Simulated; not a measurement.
Consider a 16-atom cell of (In,Cd)(P,S) started in the zinc blende structure, site fractions In 0.750, Cd 0.250, P 0.750, S 0.250, short-range order -0.11 among the nearest mixed sites (0 is random, a negative value favours unlike neighbours), space group P1 at the end. Its start:

```
CELL_PARAMETERS angstrom
     -0.00047     5.96676     5.96693
      5.96812    -0.00011     5.96657
      5.96921     5.96748    -0.00120
ATOMIC_POSITIONS crystal
  Cd 0.99929 0.99523 0.99329
  In 0.00210 0.99611 0.51125
  In 0.01357 0.50533 0.99220
  Cd 0.00108 0.49670 0.49797
  In 0.50310 0.01006 0.99471
  In 0.49320 0.99803 0.50078
  In 0.49145 0.49555 0.99401
  In 0.49458 0.49900 0.51440
  S  0.12624 0.12628 0.12592
  P  0.12582 0.12553 0.62453
  P  0.12537 0.62508 0.12604
  P  0.12455 0.62551 0.62454
  P  0.62413 0.12531 0.12707
  P  0.62569 0.12425 0.62339
  S  0.62525 0.62566 0.12488
  P  0.62459 0.62637 0.62502
```

The mixing enthalpy is taken against the end members in the zinc blende type (which need not be the stable form of CdS), relaxed in the same cell and mesh.

Computed with PBE (plane waves to 420 eV, PAW). Spin–orbit coupling is left out; PBE gaps are too small against experiment. Its k-point mesh 4×4×4, Fermi–Dirac width 0.01 eV.

| end member | weight | volume per atom (Å³) | PBE gap (eV) |
|---|---|---|---|
| InP | 0.750 | 26.46 | 0.44 |
| CdS | 0.250 | 25.99 | 1.04 |

Problem. Predict the alloy's volume, bond lengths, mixing enthalpy and gap.

Solution. The volume per atom comes out as 26.62 Å³. The In–P bonds (within 1.22 times the sum of covalent radii) comes out as 2.561 Å on average, from 2.504 to 2.621 (17), the Cd–P bonds (within 1.22 times the sum of covalent radii) is 2.538 Å on average, from 2.508 to 2.571 (7) and the In–S bonds (within 1.22 times the sum of covalent radii) comes out as 2.692 Å on average, from 2.631 to 2.748 (7). The Cd–S bonds (within 1.22 times the sum of covalent radii) is 2.729 Å on average, from 2.729 to 2.729 (1) and the mixing enthalpy per site of the first mixed sublattice comes out as 137 meV. The departure of the mean lattice parameter from Vegard's line comes out as +0.3 %. The PBE gap over the mesh and listed points off it is 0.09 eV. The gap bowing from this cell (PBE) is 2.7 eV.
